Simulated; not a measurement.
We consider CsCl-type TiCo, described by LDA (plane waves, PAW).

Total energies, extrapolated to zero smearing (they compare only within this program, potentials and cutoff):

Magnetic elements are taken in their magnetic phases.

| system | energy (eV/atom) |
|---|---|
| CsCl-type TiCo, relaxed | -3756.9837 |
| hcp Ti | -2450.3017 |
| hcp Co | -5062.7697 |

Question: Work out the formation enthalpy per atom.

Answer: ΔH_f ≈ ΔE = -3756.9837 − [1 × (-2450.3017) + 1 × (-5062.7697)]/2 = -0.448 eV/atom (0 K, no vibrations). The reference value is -0.428 ± 0.009 eV/atom (measured, 298 K, copied from a table, unchecked, no zero-point or thermal correction; as tabulated in Wang et al. (2021), doi:10.1038/s41598-021-94550-5), a difference of -0.020 eV/atom.

The PAW data were made under PBE.
